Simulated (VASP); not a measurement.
**GaP: energy against volume**

GaP (zinc blende, F-43m, 20.045 Å³/atom and stress up to 0.18 GPa in the relaxed cell, cube axes along x, y and z) under an equal strain ε along all three axes. PBEsol in VASP (plane waves, PAW), 480 eV, 10×10×10 Γ-centred mesh, Gaussian smearing 0.05 eV; ions are relaxed, or left where forces stay under 0.02 eV/Å, within the symmetry of each cell.

Here V stands for volume and E for E less E0.

| volume (Å³/atom) | E less E0 (meV/atom) | pressure (GPa) |
|---|---|---|
| 18.866 | 22.32 | 6.11 |
| 19.156 | 12.68 | 4.47 |
| 19.450 | 5.83 | 2.94 |
| 19.746 | 1.64 | 1.51 |
| 20.045 | 0.00 | 0.18 |
| 20.347 | 0.77 | -1.06 |
| 20.652 | 3.82 | -2.21 |
| 20.960 | 9.05 | -3.28 |
| 21.272 | 16.33 | -4.27 |
| 21.904 | ? | ? |

The 9 complete rows are fitted with the third-order Birch-Murnaghan form, a cubic in V^(-2/3), E against V. With u = V^(-2/3) - 0.136, the rows have u = 0.005106, 0.003679, 0.002268, 0.000882, -0.000482, -0.001827, -0.003151, -0.004456, -0.005745. Least squares gives E = 0.307 + 938.8·u + 655160·u² + 1057265·u³. Residuals (row less fit): -0.002, -0.001, 0.011, -0.005, -0.007, -0.002, -0.001, 0.011, -0.007; standard error 0.009 (degrees of freedom: 5). Its minimum lies at u = -0.000718, so V0 = (0.135282)^(-3/2) = 20.10. There d²E/du² = 1306000 and d³E/du³ = 6344000, so B0 = (4/9) × 20.10^(-7/3) × 1306000 × 0.160218 = 84.7 GPa (the last factor turns the table's units into GPa).

**Question.** Estimate the missing E (V = 21.904); what did the run itself give?

**Answer.** u = -0.008263, so E = 0.307 + 938.8 × (-0.008263) + 655160 × (-0.008263)² + 1057265 × (-0.008263)³ = 36.686 meV/atom. The calculation gives 36.61 meV/atom, 0.076 meV/atom below the prediction (0.2 % of the range of E in the table). The row lies outside the fitted rows, so this is an extrapolation. From the scatter of the fitted rows alone, a prediction at this place has a standard error of 0.035 meV/atom, so the miss is 2.2 times that.

Other structures, which can take over under pressure, weren't tried. The same form fitted to the pressure column gives B0' = 4.4. Rows are the converged runs of the series near zero and its far end; series whose fitted rows scatter by over a few per cent of the range, as at a crossing or softening among them, aren't shown in this form.
